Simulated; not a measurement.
Step by step: formation energy of TiN (rock salt, Fm-3m) from the elements

We look at the formation energy of TiN (rock salt, Fm-3m) from the elements. Reaction: Ti (hcp) + 1/2 N2 (gas) → TiN (rock salt). The sign is products less reactants. The value is per atom of the solid.

TiN (rock salt, Fm-3m), 2 atoms in the cell; metallic (partly filled levels) with PBE; spin state with PBE: run without spin. Conventional cell: a = 4.247 Å, b = 4.247 Å, c = 4.247 Å, α = 90.00°, β = 90.00°, γ = 90.00°.

The program with PAW potentials; structures come from PBE relaxations, nuclei static, no net charge. The program runs with its default PAW set. Other levels take these structures, unless marked own geometry. The lattices are those relaxed with PBE, so at other levels the solids can be strained, which adds to the spread. A dispersion term (D3(BJ), or D4 for r2SCAN) was computed beside these levels and is taken off wherever the name lacks it.

Total energies of the cells in eV, at zero smearing width. They compare only within one column; the weights balance every element.

| cell | atoms | weight | r2SCAN (own geometry) | LDA |
|---|---|---|---|---|
| TiN (rock salt) | 2 | +2 | -2893.08203 | -2828.14170 |
| Ti (hcp) | 2 | −1 | -5008.73754 | -4900.52481 |
| N2 (gas) | 2 | −1 | -769.62400 | -747.14618 |

r2SCAN (own geometry): 2 × (-2893.08203) − (-5008.73754) − (-769.62400) = -7.803 eV; dividing by 4 atoms gives -1.95 eV/atom.

LDA: 2 × (-2828.14170) − (-4900.52481) − (-747.14618) = -8.612 eV; dividing by 4 atoms gives -2.15 eV/atom.

What follows from the r2SCAN (own geometry) value: A formula unit of TiN has 2 atoms, so it forms with -1.9506 × 2 = -3.901 eV, or -376.4 kJ/mol at 96.485 kJ/mol per eV.
